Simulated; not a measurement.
The reference is Zr in the hcp (Mg type) structure (space group P6_3/mmc, No. 194; a = 3.230 Å, c = 5.179 Å; relaxed with 0.1 eV smearing). Axes: x lies along a and z along c of the hexagonal cell.

Calculations: PBE/PAW, spin-orbit coupling left out.

Before the change:

The shortest interatomic distance is 3.191 Å.

It is then changed as follows: the cell is compressed by 1.00 % along x with no lateral relaxation, atoms relaxed at fixed cell.

Task: Predict the new stress.

Result: The stress (xx, yy, zz, yz, xz, xy; compression positive) comes out as (1.4, 0.7, 0.7, 0.0, 0.0, 0.0) GPa.

Task: What happens to the energy relative to the base?

Result: The energy rises by 1.0 meV/atom.

Task: How does this affect the shortest interatomic distance?

Result: The shortest interatomic distance drops by 0.011 Å to 3.180 Å.

The cells carry an imposed strain or load. Whether these cells are dynamically stable was not tested. All final runs are without spin polarisation.
